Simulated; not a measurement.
We look at the formation energy of TaAl (CsCl type, Pm-3m) from the elements. Reaction: Al (fcc) + Ta (bcc) → TaAl (CsCl type). The sign is products less reactants. The value is per atom of the solid.

TaAl (CsCl type, Pm-3m), 2 atoms in the cell; this is a structure built by hand that this text hasn't matched to a measured one, k-point mesh 16×16×16 on the run's own vectors.
```yaml
crystal:
  lattice:
    - [3.22560, 0.00000, 0.00000]
    - [0.00000, 3.22560, 0.00000]
    - [0.00000, 0.00000, 3.22560]
  atoms:
    - { symbol: Ta, position: [0.00000, 0.00000, 0.00000] }
    - { symbol: Al, position: [0.50000, 0.50000, 0.50000] }
```

Al (fcc, Fm-3m), 1 atom in the cell, k-point mesh 26×26×26 on the run's own vectors. Conventional cell: a = 4.042 Å, b = 4.042 Å, c = 4.042 Å, α = 90.00°, β = 90.00°, γ = 90.00°.

Ta (bcc, Im-3m), 1 atom in the cell, k-point mesh 26×26×26 on the run's own vectors. Conventional cell: a = 3.3204 Å, b = 3.3204 Å, c = 3.3204 Å, α = 90.00°, β = 90.00°, γ = 90.00°.

Computed with an electronic-structure code (plane waves, PAW), the program's default PAW set, cutoff 500 eV. The structures are at rest with PBE; other levels are single points on them. Neutral cells; Fermi-Dirac smearing of at most 0.10 eV in the solids, energies taken to zero width. The lattices are those relaxed with PBE, so at other levels the solids can be strained. A dispersion term (D3(BJ), or D4 for r2SCAN) was computed beside these levels and is taken off wherever the name lacks it. Static lattices, no vibrational contributions. The runs are scalar-relativistic, without spin-orbit coupling.

Q: Give the value at the level r2SCAN.

A: 0.07 eV/atom, for Al (fcc) + Ta (bcc) → TaAl (CsCl type).

The program is a first-principles code.
